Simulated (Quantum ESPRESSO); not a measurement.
## Input and output of a self-consistent single point for Be4NiGe (F-43m, 6 atoms in the cell) (Quantum ESPRESSO)

Method: LDA (PZ), PSlibrary ultrasoft (LDA) pseudopotentials (plane waves; Quantum ESPRESSO).

Input as run:

```fortran
&control
 calculation = 'scf'
 outdir = './work'
 pseudo_dir = './'
 tprnfor = .true.
 tstress = .true.
/
&system
 ibrav = 0
 nat = 6
 ntyp = 3
 ecutwfc = 50
 ecutrho = 300
 occupations = 'smearing'
 smearing = 'fd'
 degauss = 0.0036749
/
&electrons
 conv_thr = 1e-10
/
ATOMIC_SPECIES
Be     9.0122  Be.pz-n-rrkjus_psl.1.0.0.UPF
Ni    58.6934  Ni.pz-n-rrkjus_psl.1.0.0.UPF
Ge    72.6300  Ge.pz-n-rrkjus_psl.1.0.0.UPF
ATOMIC_POSITIONS crystal
Be    0.37674000    0.37674000    0.37674000
Be    0.86978000    0.37674000    0.37674000
Be    0.37674000    0.37674000    0.86978000
Be    0.37674000    0.86978000    0.37674000
Ni    0.75000000    0.75000000    0.75000000
Ge    0.00000000    0.00000000    0.00000000
K_POINTS automatic
12 12 12  0 0 0
CELL_PARAMETERS bohr
   0.00000000     5.79373022     5.79373022
   5.79373022     0.00000000     5.79373022
   5.79373022     5.79373022     0.00000000
```

Output, abridged:

```
     file Ni.pz-n-rrkjus_psl.1.0.0.UPF: wavefunction(s)  3D renormalized
     Message from routine setup:
     using ibrav=0 with symmetry is DISCOURAGED, use correct ibrav instead
     G-vector sticks info
     --------------------
     sticks:   dense  smooth     PW     G-vecs:    dense   smooth      PW
     Sum        1393     925    283                34327    18643    3119

     bravais-lattice index     =            0
     lattice parameter (alat)  =       8.1936  a.u.
     unit-cell volume          =     388.9599 (a.u.)^3
     number of atoms/cell      =            6
     number of atomic types    =            3
     number of electrons       =        22.00
     number of Kohn-Sham states=           15
     kinetic-energy cutoff     =      50.0000  Ry
     charge density cutoff     =     300.0000  Ry
     scf convergence threshold =      1.0E-10
     mixing beta               =       0.7000
     number of iterations used =            8  plain     mixing
     Exchange-correlation= LDA
                           (   1   1   0   0   0   0   0)

     crystal axes: (cart. coord. in units of alat)
               a(1) = (   0.000000   0.707107   0.707107 )
               a(2) = (   0.707107   0.000000   0.707107 )
               a(3) = (   0.707107   0.707107   0.000000 )

     reciprocal axes: (cart. coord. in units 2 pi/alat)
               b(1) = ( -0.707107  0.707107  0.707107 )
               b(2) = (  0.707107 -0.707107  0.707107 )
               b(3) = (  0.707107  0.707107 -0.707107 )

     ./Be.pz-n-rrkjus_psl.1.0.0.UPF
     Pseudo is Ultrasoft + core correction, Zval =  2.0
     Using radial grid of 1041 points,  4 beta functions with:
     Q(r) pseudized with 0 coefficients

     ./Ni.pz-n-rrkjus_psl.1.0.0.UPF
     Pseudo is Ultrasoft + core correction, Zval = 10.0
     Using radial grid of 1195 points,  6 beta functions with:
     Q(r) pseudized with 0 coefficients

     ./Ge.pz-n-rrkjus_psl.1.0.0.UPF
     Pseudo is Ultrasoft + core correction, Zval =  4.0
     Using radial grid of 1207 points,  4 beta functions with:
     Q(r) pseudized with 0 coefficients

     atomic species   valence    mass     pseudopotential
     Be                2.00     9.01220     Be( 1.00)
     Ni               10.00    58.69340     Ni( 1.00)
     Ge                4.00    72.63000     Ge( 1.00)

     24 Sym. Ops. (no inversion) found

   Cartesian axes

     site n.     atom                  positions (alat units)
         1        Be     tau(   1) = (   0.5327908   0.5327908   0.5327908  )
         2        Be     tau(   2) = (   0.5327908   0.8814227   0.8814227  )
         3        Be     tau(   3) = (   0.8814227   0.8814227   0.5327908  )
         4        Be     tau(   4) = (   0.8814227   0.5327908   0.8814227  )
         5        Ni     tau(   5) = (   1.0606602   1.0606602   1.0606602  )
         6        Ge     tau(   6) = (   0.0000000   0.0000000   0.0000000  )

     number of k points=    72  Fermi-Dirac smearing, width (Ry)=  0.0037
                       cart. coord. in units 2pi/alat
        k(    1) = (   0.0000000   0.0000000   0.0000000), wk =   0.0011574
        k(    2) = (   0.0589256   0.0589256  -0.0589256), wk =   0.0092593
        k(    3) = (   0.1178511   0.1178511  -0.1178511), wk =   0.0092593
   [... 69 lines left out ...]

     Dense  grid:    34327 G-vectors     FFT dimensions: (  45,  45,  45)

     Smooth grid:    18643 G-vectors     FFT dimensions: (  40,  40,  40)

     Initial potential from superposition of free atoms

     starting charge      21.9986, renormalised to      22.0000

     Self-consistent Calculation

     iteration #  1     ecut=    50.00 Ry     beta= 0.70
     Davidson diagonalization with overlap
     ethr =  1.00E-02,  avg # of iterations =  2.6

     total energy              =    -122.59337946 Ry
     estimated scf accuracy    <       0.29952006 Ry

     iteration #  2     ecut=    50.00 Ry     beta= 0.70
     Davidson diagonalization with overlap
     ethr =  1.36E-03,  avg # of iterations =  6.4

     total energy              =    -121.82546946 Ry
     estimated scf accuracy    <      12.67874562 Ry

     iteration #  3     ecut=    50.00 Ry     beta= 0.70
     Davidson diagonalization with overlap
     ethr =  1.36E-03,  avg # of iterations =  4.9

     total energy              =    -122.79853207 Ry
     estimated scf accuracy    <       0.06576380 Ry

   [... 25 blocks of this kind left out ...]

     iteration # 29     ecut=    50.00 Ry     beta= 0.70
     Davidson diagonalization with overlap
     ethr =  1.02E-12,  avg # of iterations =  1.7

     total energy              =    -122.81245526 Ry
     estimated scf accuracy    <          4.8E-09 Ry

     iteration # 30     ecut=    50.00 Ry     beta= 0.70
     Davidson diagonalization with overlap
     ethr =  1.02E-12,  avg # of iterations =  5.8

     End of self-consistent calculation

          k = 0.0000 0.0000 0.0000 (  2277 PWs)   bands (ev):

    -2.9718   5.2074   5.2074   5.2074   5.5111   6.6959   6.6959   8.3692
     8.6134   8.6134   8.6134  10.4413  10.4413  10.4413  12.2776

          k = 0.0589 0.0589-0.0589 (  2307 PWs)   bands (ev):

    -2.9073   4.7171   5.2093   5.2093   5.7066   6.6917   6.6917   8.0707
     8.5657   8.5657   8.7334  10.3833  10.3833  10.8528  12.2954

   [... 70 blocks of this kind left out ...]

     the Fermi energy is     9.8437 ev

!    total energy              =    -122.81245526 Ry
     estimated scf accuracy    <          1.2E-11 Ry
     smearing contrib. (-TS)   =      -0.00152017 Ry
     internal energy E=F+TS    =    -122.81093509 Ry

     The total energy is F=E-TS. E is the sum of the following terms:
     one-electron contribution =     -25.33281853 Ry
     hartree contribution      =      33.13959503 Ry
     xc contribution           =     -54.35521493 Ry
     ewald contribution        =     -76.26249665 Ry

     convergence has been achieved in  30 iterations

     Forces acting on atoms (cartesian axes, Ry/au):

     atom    1 type  1   force =    -0.00015785   -0.00015785   -0.00015785
     atom    2 type  1   force =    -0.00015785    0.00015785    0.00015785
     atom    3 type  1   force =     0.00015785    0.00015785   -0.00015785
     atom    4 type  1   force =     0.00015785   -0.00015785    0.00015785
     atom    5 type  2   force =     0.00000000    0.00000000    0.00000000
     atom    6 type  3   force =     0.00000000    0.00000000    0.00000000

     Total force =     0.000547     Total SCF correction =     0.000000

          total   stress  (Ry/bohr**3)                   (kbar)     P=      -75.15
  -0.00051088  -0.00000000  -0.00000000          -75.15       -0.00       -0.00
  -0.00000000  -0.00051088  -0.00000000           -0.00      -75.15       -0.00
  -0.00000000  -0.00000000  -0.00051088           -0.00       -0.00      -75.15

   JOB DONE.
```

The run converged in 30 iterations.

The starting cell comes from a database of computed structures (which also holds hypothetical and non-ambient phases and stackings), without a prior relaxation at this level. Spin polarisation is off. With a pressure of about -8 GPa the cell is away from its equilibrium volume at this level.

Cost on one core of a shared machine: roughly 3 min.
